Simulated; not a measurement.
A 217-atom cell of Co interstitial in silicon, charge +1, off equilibrium (a step of a relaxation). Method: PBE, PAW (plane waves to 420 eV). Γ-point k-points, spin-polarised from a moment of 2 μB. The relaxation began from host sites, with small random moves. Other starts of this defect can end lower.

```
217
Lattice="16.410 0.000 0.000 0.000 16.410 0.000 0.000 0.000 16.410" Properties=species:S:1:pos:R:3 pbc="T T T"
Si    -0.003    -0.006     0.006
Si     0.004     2.743     2.733
Si     1.376     1.369     1.367
Si     1.390     4.133     4.056
Si     2.740    -0.005     2.729
Si     2.733     2.743    -0.002
Si     4.057     1.380     4.066
Si     4.071     4.106     1.317
Si     0.008    -0.003     5.473
Si    -0.007     2.740     8.204
Si     1.375     1.371     6.840
Si     1.371     4.095     9.575
Si     2.737     0.005     8.198
Si     2.731     2.791     5.492
Si     4.106     1.365     9.565
Si     4.135     4.052     6.841
Si     0.002    -0.005    10.933
Si     0.008     2.740    13.676
Si     1.368     1.375    12.312
Si     1.373     4.107    15.047
Si     2.731     0.000    13.667
Si     2.728     2.730    10.943
Si     4.103     1.366    15.034
Si     4.111     4.103    12.311
Si     0.000     5.467    -0.009
Si    -0.008     8.207     2.733
Si     1.372     6.830     1.369
Si     1.364     9.581     4.103
Si     2.726     5.459     2.793
Si     2.738     8.210     0.007
Si     4.127     6.793     4.071
Si     4.109     9.571     1.373
Si     0.008     5.469     5.475
Si     0.005     8.210     8.200
Si     1.363     6.830     6.838
Si     1.368     9.581     9.574
Si     2.740     5.463     8.201
Si     2.742     8.209     5.466
Si     4.102     6.829     9.570
Si     4.109     9.568     6.841
Si    -0.005     5.463    10.943
Si     0.000     8.208    13.684
Si     1.361     6.843    12.305
Si     1.369     9.576    15.051
Si     2.737     5.470    13.666
Si     2.740     8.199    10.937
Si     4.099     6.840    15.050
Si     4.110     9.570    12.311
Si     0.003    10.937     0.008
Si    -0.004    13.678     2.728
Si     1.374    12.302     1.370
Si     1.374    15.037     4.106
Si     2.741    10.934     2.737
Si     2.730    13.668     0.002
Si     4.105    12.315     4.098
Si     4.107    15.050     1.364
Si     0.009    10.940     5.468
Si    -0.007    13.680     8.207
Si     1.373    12.313     6.841
Si     1.375    15.047     9.576
Si     2.738    10.936     8.197
Si     2.731    13.676     5.462
Si     4.111    12.308     9.576
Si     4.103    15.049     6.831
Si    -0.002    10.937    10.948
Si     0.006    13.679    13.681
Si     1.370    12.303    12.300
Si     1.363    15.049    15.038
Si     2.727    10.943    13.672
Si     2.734    13.684    10.942
Si     4.094    12.307    15.039
Si     4.104    15.036    12.302
Si     5.473    -0.008     0.000
Si     5.454     2.715     2.681
Si     6.836     1.365     1.376
Si     6.806     4.118     4.151
Si     8.206     0.002     2.726
Si     8.213     2.731    -0.003
Si     9.566     1.370     4.108
Si     9.576     4.097     1.361
Si     5.479    -0.002     5.469
Si     5.464     2.736     8.198
Si     6.837     1.372     6.830
Si     6.843     4.096     9.572
Si     8.197    -0.004     8.204
Si     8.200     2.737     5.463
Si     9.575     1.359     9.571
Si     9.564     4.106     6.836
Si     5.474     0.007    10.937
Si     5.463     2.733    13.680
Si     6.833     1.360    12.306
Si     6.843     4.100    15.049
Si     8.199     0.002    13.682
Si     8.201     2.743    10.943
Si     9.576     1.374    15.047
Si     9.572     4.105    12.299
Si     5.474     5.474    -0.007
Si     5.471     8.196     2.736
Si     6.840     6.836     1.359
Si     6.843     9.579     4.104
Si     8.201     5.463     2.730
Si     8.205     8.214     0.001
Si     9.572     6.844     4.097
Si     9.566     9.575     1.362
Si     5.499     5.460     5.419
Si     5.462     8.203     8.203
Si     6.832     6.839     6.845
Si     6.834     9.568     9.580
Si     8.209     5.473     8.213
Si     8.200     8.205     5.478
Si     9.580     6.834     9.569
Si     9.570     9.581     6.838
Si     5.470     5.473    10.948
Si     5.466     8.201    13.682
Si     6.841     6.842    12.315
Si     6.838     9.565    15.038
Si     8.205     5.475    13.683
Si     8.206     8.198    10.946
Si     9.567     6.835    15.036
Si     9.581     9.569    12.307
Si     5.468    10.948     0.003
Si     5.466    13.682     2.730
Si     6.843    12.314     1.365
Si     6.833    15.037     4.108
Si     8.203    10.933     2.730
Si     8.211    13.677     0.007
Si     9.581    12.306     4.101
Si     9.569    15.043     1.376
Si     5.479    10.941     5.468
Si     5.469    13.675     8.196
Si     6.845    12.312     6.839
Si     6.845    15.046     9.570
Si     8.206    10.947     8.211
Si     8.205    13.681     5.476
Si     9.573    12.315     9.577
Si     9.565    15.044     6.833
Si     5.461    10.940    10.941
Si     5.464    13.673    13.681
Si     6.838    12.300    12.303
Si     6.830    15.040    15.047
Si     8.206    10.931    13.676
Si     8.203    13.677    10.948
Si     9.571    12.315    15.038
Si     9.571    15.051    12.306
Si    10.933    -0.006     0.000
Si    10.938     2.729     2.729
Si    12.299     1.369     1.369
Si    12.301     4.098     4.098
Si    13.680     0.007     2.736
Si    13.678     2.743     0.003
Si    15.049     1.368     4.109
Si    15.044     4.104     1.359
Si    10.940    -0.003     5.479
Si    10.933     2.740     8.203
Si    12.314     1.365     6.843
Si    12.306     4.094     9.576
Si    13.668     0.002     8.199
Si    13.681     2.742     5.470
Si    15.045     1.369     9.564
Si    15.049     4.096     6.839
Si    10.949    -0.001    10.939
Si    10.934     2.729    13.675
Si    12.309     1.373    12.301
Si    12.299     4.102    15.045
Si    13.674    -0.005    13.683
Si    13.675     2.738    10.932
Si    15.038     1.370    15.035
Si    15.034     4.103    12.304
Si    10.932     5.466    -0.002
Si    10.937     8.197     2.738
Si    12.310     6.843     1.361
Si    12.306     9.581     4.100
Si    13.672     5.472     2.727
Si    13.680     8.210    -0.006
Si    15.040     6.845     4.107
Si    15.039     9.573     1.376
Si    10.949     5.470     5.468
Si    10.948     8.207     8.208
Si    12.308     6.829     6.840
Si    12.314     9.569     9.567
Si    13.677     5.479     8.203
Si    13.675     8.196     5.467
Si    15.034     6.840     9.570
Si    15.045     9.575     6.829
Si    10.933     5.476    10.938
Si    10.942     8.199    13.669
Si    12.309     6.831    12.301
Si    12.306     9.578    15.049
Si    13.666     5.470    13.674
Si    13.670     8.198    10.938
Si    15.052     6.837    15.042
Si    15.034     9.573    12.304
Si    10.934    10.944    -0.005
Si    10.944    13.679     2.742
Si    12.316    12.309     1.371
Si    12.312    15.035     4.101
Si    13.669    10.937     2.741
Si    13.683    13.677    -0.004
Si    15.049    12.312     4.108
Si    15.048    15.044     1.360
Si    10.940    10.933     5.476
Si    10.942    13.666     8.204
Si    12.310    12.314     6.831
Si    12.306    15.034     9.570
Si    13.670    10.934     8.200
Si    13.681    13.673     5.476
Si    15.035    12.310     9.568
Si    15.050    15.048     6.839
Si    10.931    10.938    10.938
Si    10.940    13.673    13.666
Si    12.308    12.316    12.306
Si    12.305    15.041    15.051
Si    13.666    10.937    13.674
Si    13.676    13.682    10.935
Si    15.036    12.302    15.042
Si    15.043    15.034    12.306
Co     4.157     4.085     4.122
```

Which atoms (counted from 1) feel the largest forces, and how much energy is released by the end of this relaxation?


```csv
atom,Fx,Fy,Fz,size (eV/Å)
Si105,0.08,0.76,1.39,1.59
Si29,-0.05,0.61,-1.45,1.57
Si76,0.64,-0.52,-0.95,1.26
Si4,-0.68,-0.40,0.77,1.10
Si14,-0.48,-0.83,0.05,0.96
```
Relaxation lowers the energy by 0.47 eV.
